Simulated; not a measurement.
CdSe, thickness series

The reference is CdSe in the zinc blende structure (space group F-43m, No. 216; a = 6.196 Å). Axes: x, y, z lie along the cube axes.

Free-standing slabs (2 atom(s) a layer) normal to [110] with 15 Å of vacuum; in-plane cell held at bulk.

Level of theory: PBE, no SOC.

For the base:

The band gap is 0.49 eV.

**Question.** The aim is a band gap between 1.29 eV and 1.38 eV. Which of these changes reaches it?
A) 1 layer
B) 2 layers
C) 6 layers
D) 4 layers
E) 5 layers

**Answer.** D, 4 layers. It gives 1.35 eV; 5 layers gives 1.21 eV; 6 layers gives 1.12 eV; 1 layer gives 1.63 eV; 2 layers gives 1.88 eV. Changes not listed may reach it too

Stability against distortions was not tested.
